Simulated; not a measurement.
For α-quartz-type GeO2 (metastable phase), PBE (PAW) gives:

lattice parameter a: 5.092 Å
lattice parameter c: 5.769 Å
bulk modulus B0: 36.8 GPa
cohesive energy: 4.91 eV/atom

### Question
What does r²SCAN+rVV10 (PAW) give for the same quantities?

### Answer

- lattice constant a: 4.924 Å (decreases by 3.3 %)
- lattice parameter c: 5.649 Å (shrinks by 2.1 %)
- bulk modulus: 42.5 GPa (increases by 15 %)
- cohesive energy: 5.05 eV/atom (grows by 0.14 eV/atom)

For comparison: lattice constant a 4.987 Å (measured, temperature not stated, no zero-point or thermal correction; as tabulated in Saito and Ono (2011), arXiv:1008.4998); lattice parameter c 5.652 Å (measured, temperature not stated, no zero-point or thermal correction; as tabulated in Saito and Ono (2011), arXiv:1008.4998); bulk modulus 42 GPa (measured, room temperature, not corrected to a static lattice, from measured elastic constants; as tabulated in Sevik and Bulutay (2007), arXiv:cond-mat/0610176).

Changes are worked out from the printed values.

Unless a cell is named, each level is at its own relaxed cell (PBE 14.39, r²SCAN+rVV10 13.18 Å³/atom).

The program's density-functional and Hartree–Fock values are scalar-relativistic unless marked +SOC, with PAW data made under PBE.
